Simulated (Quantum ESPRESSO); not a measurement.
Output of a Quantum ESPRESSO run (abridged):

```
     Message from routine setup:
     using ibrav=0 with symmetry is DISCOURAGED, use correct ibrav instead
     G-vector sticks info
     --------------------
     sticks:   dense  smooth     PW     G-vecs:    dense   smooth      PW
     Sum         859     433    127               235709    83615   13737

     bravais-lattice index     =            0
     lattice parameter (alat)  =       6.2808  a.u.
     unit-cell volume          =    2441.9737 (a.u.)^3
     number of atoms/cell      =           12
     number of atomic types    =            3
     number of electrons       =       104.00
     number of Kohn-Sham states=           56
     kinetic-energy cutoff     =      40.0000  Ry
     charge density cutoff     =     320.0000  Ry
     scf convergence threshold =      1.0E-10
     mixing beta               =       0.4000
     number of iterations used =            8  plain     mixing
     Exchange-correlation= SLA  PW   PSX  PSC
                           (   1   4  10   8   0   0   0)

     crystal axes: (cart. coord. in units of alat)
               a(1) = (   1.000000   0.000000   0.000000 )
               a(2) = (  -0.500000   0.866025   0.000000 )
               a(3) = (   0.000000   0.000000  11.380464 )

     reciprocal axes: (cart. coord. in units 2 pi/alat)
               b(1) = (  1.000000  0.577350 -0.000000 )
               b(2) = (  0.000000  1.154701  0.000000 )
               b(3) = (  0.000000 -0.000000  0.087870 )

     ./mo_pbesol_v1.uspp.F.UPF
     Pseudo is Ultrasoft + core correction, Zval = 14.0
     Using radial grid of  889 points,  6 beta functions with:
     Q(r) pseudized with  6 coefficients,  rinner =    1.000   1.000   1.000
                                                       1.000   1.000

     ./w_pbesol_v1.2.uspp.F.UPF
     Pseudo is Ultrasoft + core correction, Zval = 14.0
     Using radial grid of  923 points,  8 beta functions with:
   [... lines left out ...]
         5        Se     tau(   5) = (   0.5000000   0.2886751   3.7112832  )
         6        Se     tau(   6) = (   0.5000000   0.2886751   7.9898826  )
         7        Se     tau(   7) = (   0.0000000   0.0000000   0.5648124  )
         8        Se     tau(   8) = (   0.0000000   0.0000000   4.8407943  )
         9        Se     tau(   9) = (   0.0000000   0.0000000   1.5731216  )
        10        Se     tau(  10) = (   0.0000000   0.0000000   5.8488758  )
        11        Se     tau(  11) = (   0.5000000   0.2886751   2.7027465  )
        12        Se     tau(  12) = (   0.5000000   0.2886751   6.9762246  )

     number of k points=    16
                       cart. coord. in units 2pi/alat
        k(    1) = (   0.0000000   0.0000000   0.0000000), wk =   0.0165289
        k(    2) = (   0.0000000   0.1049728   0.0000000), wk =   0.0991736
        k(    3) = (   0.0000000   0.2099456   0.0000000), wk =   0.0991736
   [... 13 lines left out ...]

     Dense  grid:   235709 G-vectors     FFT dimensions: (  36,  36, 432)

     Smooth grid:    83615 G-vectors     FFT dimensions: (  25,  25, 288)

     Initial potential from superposition of free atoms

     starting charge     103.8963, renormalised to     104.0000

     negative rho (up, down):  6.212E-02 0.000E+00
     Self-consistent Calculation

     iteration #  1     ecut=    40.00 Ry     beta= 0.40
     Davidson diagonalization with overlap
     ethr =  1.00E-02,  avg # of iterations =  2.0

     negative rho (up, down):  6.835E-02 0.000E+00

     total energy              =    -718.87862771 Ry
     estimated scf accuracy    <     324.35925855 Ry

     iteration #  2     ecut=    40.00 Ry     beta= 0.40
     Davidson diagonalization with overlap
     c_bands:  2 eigenvalues not converged
     c_bands:  1 eigenvalues not converged
     ethr =  1.00E-02,  avg # of iterations = 35.2

     negative rho (up, down):  6.546E-02 0.000E+00

     total energy              =    -875.05141036 Ry
     estimated scf accuracy    <   13477.42154252 Ry

     iteration #  3     ecut=    40.00 Ry     beta= 0.40
     Davidson diagonalization with overlap
     c_bands:  2 eigenvalues not converged
     c_bands:  4 eigenvalues not converged
     c_bands:  3 eigenvalues not converged
     c_bands:  5 eigenvalues not converged
     ethr =  1.00E-02,  avg # of iterations = 25.2

     negative rho (up, down):  6.382E-02 0.000E+00

     total energy              =    -858.70132011 Ry
     estimated scf accuracy    <    8031.16562802 Ry

   [... 45 blocks of this kind left out ...]

     iteration # 49     ecut=    40.00 Ry     beta= 0.40
     Davidson diagonalization with overlap
     ethr =  1.28E-12,  avg # of iterations =  3.2

     negative rho (up, down):  6.558E-02 0.000E+00

     total energy              =    -924.07867389 Ry
     estimated scf accuracy    <          3.9E-10 Ry

     iteration # 50     ecut=    40.00 Ry     beta= 0.40
     Davidson diagonalization with overlap
     ethr =  3.75E-13,  avg # of iterations =  4.7

     negative rho (up, down):  6.558E-02 0.000E+00
     End of self-consistent calculation

          k = 0.0000 0.0000 0.0000 ( 10463 PWs)   bands (ev):

   -68.8126 -55.7272 -55.7257 -55.7242 -33.0213 -32.9114 -32.9114 -29.8876
   -29.8862 -29.8849 -29.7217 -29.7217 -29.7202 -29.7202 -29.7190 -29.7190
    -9.4091  -9.1258  -9.0966  -9.0657  -8.2057  -8.1538  -8.1053  -8.0638
    -0.8957  -0.5053  -0.3268  -0.1465   2.6547   2.9404   2.9458   2.9458
     2.9466   2.9466   2.9495   2.9495   2.9542   2.9542   3.3510   3.7685
     3.9103   3.9103   3.9136   3.9136   3.9187   3.9187   4.0513   4.0513
     4.5897   4.8395   5.0441   5.1490   7.8565   7.8565   7.8660   7.8661

          k = 0.0000 0.1050 0.0000 ( 10439 PWs)   bands (ev):

   -68.8119 -55.7255 -55.7240 -55.7225 -33.0182 -32.9278 -32.9152 -29.8836
   -29.8823 -29.8809 -29.7408 -29.7393 -29.7382 -29.7261 -29.7246 -29.7234
    -9.2901  -9.0164  -8.9875  -8.9569  -8.1442  -8.0922  -8.0451  -8.0049
    -0.7417  -0.3688  -0.1912  -0.0111   2.4725   2.5863   2.6542   2.6559
     2.6603   2.7091   2.9958   3.0552   3.0565   3.0602   3.0699   3.1993
     3.7295   3.7336   3.7395   3.8494   3.9557   4.0071   4.0983   4.2683
     4.5943   4.8147   4.9709   5.0505   7.5385   7.5437   7.5663   7.5898

   [... 14 blocks of this kind left out ...]

     highest occupied, lowest unoccupied level (ev):     5.1703    6.4173

!    total energy              =    -924.07867389 Ry
     estimated scf accuracy    <          4.8E-11 Ry

     The total energy is the sum of the following terms:
     one-electron contribution =   -3744.29226592 Ry
     hartree contribution      =    1896.61168070 Ry
     xc contribution           =    -333.93195125 Ry
     ewald contribution        =    1257.53386258 Ry

     convergence has been achieved in  50 iterations

     negative rho (up, down):  6.558E-02 0.000E+00

     Forces acting on atoms (cartesian axes, Ry/au):

     atom    1 type  1   force =     0.00000000    0.00000000    0.00005518
     atom    2 type  1   force =     0.00000000    0.00000000   -0.00037989
     atom    3 type  1   force =     0.00000000   -0.00000000   -0.00000223
     atom    4 type  2   force =     0.00000000    0.00000000    0.00009830
     atom    5 type  3   force =     0.00000000    0.00000000   -0.01889920
     atom    6 type  3   force =     0.00000000    0.00000000   -0.01991245
     atom    7 type  3   force =     0.00000000    0.00000000    0.02041672
     atom    8 type  3   force =     0.00000000    0.00000000    0.01863462
     atom    9 type  3   force =     0.00000000   -0.00000000   -0.01882284
     atom   10 type  3   force =     0.00000000    0.00000000   -0.01829688
     atom   11 type  3   force =     0.00000000   -0.00000000    0.01890601
     atom   12 type  3   force =     0.00000000    0.00000000    0.01820265

     Total force =     0.053812     Total SCF correction =     0.000038

     negative rho (up, down):  6.558E-02 0.000E+00
          total   stress  (Ry/bohr**3)                   (kbar)     P=      -36.68
  -0.00025464   0.00000000  -0.00000000          -37.46        0.00       -0.00
   0.00000000  -0.00025464  -0.00000000            0.00      -37.46       -0.00
   0.00000000   0.00000000  -0.00023875            0.00        0.00      -35.12

   JOB DONE.
```

**Question.** Reconstruct the input of this run.

**Answer.** Other spellings and defaults could give the same log, and not every line can be read from it. The input that was run (DFT, PBEsol, plane waves, GBRV 1.5 ultrasoft (PBESOL) pseudopotentials):

```fortran
&CONTROL
   calculation = 'scf',
   prefix = 'pwscf',
   outdir = './tmp/',
   pseudo_dir = './',
   tprnfor = .true.,
   tstress = .true.,
/
&SYSTEM
   ibrav = 0,
   nat = 12,
   ntyp = 3,
   ecutwfc = 40,
   ecutrho = 320,
   occupations = 'fixed',
   nbnd = 56,
/
&ELECTRONS
   conv_thr = 1e-10,
   mixing_beta = 0.4,
/
ATOMIC_SPECIES
Mo    95.9500  mo_pbesol_v1.uspp.F.UPF
W    183.8400  w_pbesol_v1.2.uspp.F.UPF
Se    78.9710  se_pbesol_v1.uspp.F.UPF
CELL_PARAMETERS {angstrom}
   3.3236701999     0.0000000000     0.0000000000
  -1.6618350999     2.8783828269     0.0000000000
   0.0000000000     0.0000000000    37.8249100000
ATOMIC_POSITIONS {angstrom}
Mo    1.6618350999    0.9594609423    3.5525155472
Mo    1.6618350999    0.9594609423   17.7648472306
Mo    0.0000000000    0.0000000000   10.6590596380
W     0.0000000000    0.0000000000   24.8713913214
Se    1.6618350999    0.9594609423   12.3350814001
Se    1.6618350999    0.9594609423   26.5557345637
Se    0.0000000000    0.0000000000    1.8772502833
Se    0.0000000000    0.0000000000   16.0892037176
Se    0.0000000000    0.0000000000    5.2285373093
Se    0.0000000000    0.0000000000   19.4397342454
Se    1.6618350999    0.9594609423    8.9830378759
Se    1.6618350999    0.9594609423   23.1866698300
K_POINTS {automatic}
11 11 1  0 0 0
```

The starting cell comes from a database of computed structures (which also holds hypothetical and non-ambient phases and stackings), without a prior relaxation at this level. Spin-orbit coupling is off. The cell holds four layers and a vacuum gap along c, so its pressure of about -4 GPa doesn't measure a distance from an equilibrium volume. The forces on Se point towards the metal planes: the layers aren't relaxed at this level.
